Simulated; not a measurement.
Starting geometry of a relaxation of a model of amorphous Si₈₀, as a machine-learned potential (CHGNet) and a short ab initio anneal left it, thermal displacements included (the thermostat lags, so the frame can be far hotter than the set 300 K). It is a model cell: composition and starting density were chosen by hand, and all elements were melted together.

```
Si
1.0
   11.59229     0.00000     0.00000
    0.00000    11.59229     0.00000
    0.00000     0.00000    11.59229
Si
80
Cartesian
  2.02220   5.79052  10.57956
  4.22350   3.83611  10.76099
  8.40103   8.10829   1.93359
  8.79073   9.85176   3.57265
  2.72562   6.31460   2.19025
  8.62034   6.12462   8.10880
  5.86347   1.76260   6.01316
 10.52402   7.23134   2.11542
  8.80035   6.81844   5.56734
  4.10456  11.10208   6.02711
  3.55937  10.46035   2.41299
  7.72453   0.50881   1.03229
 10.10576   0.00156   2.34567
 10.15782   8.86499   5.24032
  0.51225   5.50005   2.53185
  9.14138   0.77274   8.17394
  6.40951   6.22081   9.20221
 10.22596   3.99923   6.25058
  0.56078   4.22742   0.54536
 11.48407   6.72160   9.75740
  0.69641   5.13739   5.08901
  2.63586   8.50492   1.33713
  6.83081   7.97190   5.57319
 10.89358  11.49317   6.10423
  1.51569  10.94974   3.55868
  4.46908   1.19183   8.23291
  7.40003   2.85257   0.85666
  0.35922   1.27327   3.27225
 10.48328   1.89155   4.91983
  7.91771   9.64973   7.11851
  2.24961   1.77994   7.02376
  6.55378   4.47014   4.45889
  5.15906   7.32025   7.39618
 10.00691   4.84792   9.37324
  4.45015   4.95077   1.24404
  0.56019   9.62640   0.57216
  8.13536   5.90443   3.22624
  0.32414   8.63719   3.46633
  5.87978   8.03404   3.51579
  1.94030   9.05918   6.93047
  7.74810   3.21447   6.42236
  0.35362  10.55881   9.56649
  5.07825  10.09489   4.11429
  1.38047   2.93158   8.89061
  4.63051   5.05096   7.46405
 10.68478   7.98014  11.52423
  5.21254   1.33149   3.62913
  1.59364   7.46697   5.06471
  3.81602   6.83392   4.33408
  9.43399   8.36142   8.34697
  9.14075   3.76195   2.60743
  6.02724   0.16834  10.88752
  2.57027   2.04884  10.68020
  6.58189   3.96084   8.52644
  6.09852   2.53937  10.23175
  6.97378  11.32125   3.21669
  3.86357   0.37081   0.31289
  3.53400   2.74556   3.16330
  2.68790  11.21789   9.39478
  2.63869   4.65382   8.54893
  5.72526   7.58721  10.99382
  9.72632   1.47564   0.10333
  3.54203   8.96579   8.59794
  4.06621   4.58582   5.16510
 10.52017   2.78077   8.20678
  2.15516   3.07046   5.04780
  9.75568  11.14863  10.05860
  5.57640  10.16446   7.68274
  3.29636   7.86731  10.81660
  6.34732   6.86482   1.56740
  8.66019   9.14803  10.54151
  0.34948   8.53890   8.49845
  1.72534  11.42655   6.25659
  8.43970   1.52859   3.97471
  5.87465   3.54221   2.55920
  9.73536   4.07670   0.07733
  0.32826   0.44366   0.16242
  6.46615   9.80112   9.72591
  1.55427   2.42400   1.52942
  7.99073   0.33673   6.27010
```

These are PBE, scalar-relativistic without spin-orbit coupling (plane waves to 420 eV, PAW) values and carry that method's errors. Sampling: one k-point at (1/4, 1/4, 1/4); Fermi-Dirac width 0.05 eV; no spin polarisation. The cell may change its volume and shape.

Cut-offs for bonds: Si-Si 2.74 Å.

### Question
What does the relaxation do?

### Answer
The energy falls by 163 meV/atom in 22 steps, and the largest force component goes from 3.10 to 0.017 eV/Å. Self-consistency was reached. The volume changes by -0.6 %, to 1548.7 Å³ (the energy change holds a step of up to some meV/atom where a fresh plane-wave basis is taken at the new cell). Stress components of up to 0.0 GPa stay. Mean coordination at one set of cut-offs (metal atoms count anions alone where O, N, F or Cl are present): Si 3.92 to 4.22. A later run seeded with moments lost them.

### Question
How do the atoms move (Å, apart from the cell's own change and a common shift)?

### Answer

| atom | dx | dy | dz |
|---|---|---|---|
| Si77 | -0.45 | -0.70 | 0.87 |
| Si31 | 0.45 | -0.88 | 0.62 |
| Si29 | 1.02 | 0.19 | 0.20 |
| Si46 | -0.80 | -0.44 | -0.18 |
| Si74 | 0.90 | 0.20 | -0.09 |
| Si30 | -0.48 | 0.40 | -0.57 |
| Si14 | 0.04 | 0.79 | 0.23 |
| Si43 | -0.24 | -0.11 | -0.78 |
| Si10 | 0.45 | 0.02 | -0.67 |
| Si16 | 0.67 | 0.26 | -0.34 |
| Si4 | -0.52 | 0.21 | 0.53 |
| Si57 | -0.23 | -0.51 | -0.53 |
| Si41 | 0.10 | 0.76 | 0.05 |
| Si11 | -0.51 | -0.17 | -0.54 |
| Si50 | -0.18 | 0.30 | -0.67 |
| Si36 | -0.37 | -0.55 | -0.30 |
| Si60 | 0.30 | -0.21 | 0.61 |
| Si3 | -0.02 | 0.39 | 0.55 |
| Si73 | 0.37 | -0.48 | -0.28 |
| Si26 | 0.57 | -0.06 | -0.33 |
| Si13 | -0.63 | -0.12 | 0.06 |
| Si55 | -0.29 | -0.35 | -0.43 |
| Si32 | 0.03 | 0.56 | 0.23 |
| Si47 | 0.04 | 0.42 | 0.43 |
| Si71 | 0.14 | 0.12 | -0.57 |
| Si7 | 0.42 | 0.41 | 0.09 |
| Si80 | 0.26 | 0.43 | -0.21 |
| Si8 | 0.08 | 0.53 | 0.02 |
| Si39 | -0.41 | -0.24 | 0.22 |
| Si65 | 0.42 | 0.28 | 0.02 |
| Si38 | -0.13 | 0.26 | 0.40 |
| Si59 | 0.05 | -0.49 | 0.00 |
| Si53 | -0.19 | -0.18 | 0.40 |
| Si22 | -0.25 | -0.17 | -0.36 |
| Si2 | -0.08 | -0.41 | 0.21 |
| Si70 | 0.31 | 0.22 | 0.28 |
| Si24 | 0.40 | 0.09 | 0.22 |
| Si44 | 0.22 | -0.40 | -0.05 |
| Si35 | -0.19 | -0.37 | 0.21 |
| Si75 | 0.39 | 0.18 | 0.15 |
| Si56 | -0.38 | 0.25 | -0.02 |
| Si78 | 0.02 | -0.14 | 0.42 |
| Si27 | -0.14 | 0.33 | -0.26 |
| Si76 | 0.01 | -0.44 | -0.05 |
| Si17 | 0.38 | 0.14 | 0.16 |
| Si49 | -0.30 | -0.29 | -0.12 |
| Si72 | -0.36 | 0.04 | -0.22 |
| Si12 | -0.21 | 0.36 | 0.07 |
| Si28 | -0.23 | -0.15 | -0.32 |
| Si69 | 0.16 | -0.37 | -0.12 |
| Si68 | -0.02 | 0.26 | 0.32 |
| Si58 | -0.30 | 0.19 | -0.13 |
| Si42 | 0.07 | -0.32 | 0.18 |
| Si40 | -0.04 | -0.37 | -0.02 |
| Si66 | -0.11 | 0.34 | -0.04 |
| Si15 | -0.27 | 0.24 | 0.03 |
| Si21 | -0.28 | 0.10 | -0.19 |
| Si33 | 0.24 | -0.01 | 0.25 |
| Si19 | -0.18 | 0.19 | 0.20 |
| Si67 | 0.15 | 0.21 | -0.19 |
| Si51 | -0.24 | -0.05 | -0.20 |
| Si63 | 0.08 | -0.27 | -0.09 |
| Si62 | 0.03 | -0.28 | -0.06 |
| Si64 | 0.13 | -0.03 | 0.22 |
| Si18 | 0.11 | -0.11 | -0.20 |
| Si37 | 0.24 | 0.02 | -0.05 |
| Si6 | 0.11 | 0.18 | -0.12 |
| Si1 | -0.20 | -0.04 | 0.08 |
| Si61 | 0.10 | -0.09 | 0.17 |
| Si52 | 0.02 | -0.04 | 0.21 |
| Si54 | 0.03 | 0.19 | 0.02 |
| Si48 | -0.07 | -0.13 | 0.10 |
| Si5 | -0.12 | -0.10 | -0.05 |
| Si9 | 0.14 | 0.08 | 0.00 |
| Si23 | -0.07 | -0.05 | 0.12 |
| Si45 | -0.05 | 0.07 | 0.08 |
| Si25 | -0.05 | -0.08 | 0.04 |
| Si20 | -0.07 | -0.05 | 0.02 |
| Si34 | 0.04 | -0.02 | 0.04 |
| Si79 | -0.05 | 0.03 | -0.01 |
